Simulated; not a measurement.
The reference is GaS in the beta-GaS type structure (space group P6_3/mmc, No. 194; a = 3.534 Å, c = 15.041 Å; layered, stacked along the Cartesian z axis). Axes: x lies along a and z along c of the hexagonal cell.

One thing is altered: tensor shear ε_xz = +1.55 % (engineering shear γ = 0.0310); the atoms relax in the strained cell.

Levels (PAW, earlier PAW set): PBEsol-D3(BJ) (420 eV, spin-orbit coupling left out); PBEsol+SOC (420 eV, spin-orbit coupling included).

The geometry is relaxed with PBEsol-D3(BJ).

| Property | Result |
|---|---|
| PBEsol-D3(BJ) lowest conduction level above the VBM at special points | V₂ 1.28 eV; Y 1.29 eV; M 1.53 eV; L₂ 1.54 eV |
| PBEsol-D3(BJ) valence-band top at Γ | 0.00, -1.45, -1.47 eV |
| PBEsol-D3(BJ) hole mass | 2.1 mₑ along x, 2.0 mₑ along y, 0.13 mₑ along z (at Γ) |

Q: Predict the lowest conduction level above the VBM at special points, valence-band top at Γ and hole mass from PBEsol+SOC.

A: The lowest conduction level above the VBM at special points changes from V₂ 1.28 eV; Y 1.29 eV; M 1.53 eV; L₂ 1.54 eV to V₂ 1.28 eV; Y 1.29 eV; M 1.53 eV; L₂ 1.53 eV; the valence-band top at Γ (three highest Kramers pairs, from the VBM) goes from 0.00, -1.45, -1.47 eV to 0.00, -1.43, -1.49 eV; the hole mass stays 2.1 mₑ along x, 2.0 mₑ along y, 0.13 mₑ along z (at Γ).

Single points use the geometry relaxed with PBEsol-D3(BJ). The spin-orbit shifts are approximate. The levels and masses belong to the bands next to the band gap. Masses are principal values from band curvatures over ±0.01 Å⁻¹ around the edge, each named by the Cartesian axis nearest to its principal direction, which the shear tilts slightly in the xz plane. Whether these cells are dynamically stable was not tested. k-point labels follow each cell's own Brillouin zone.
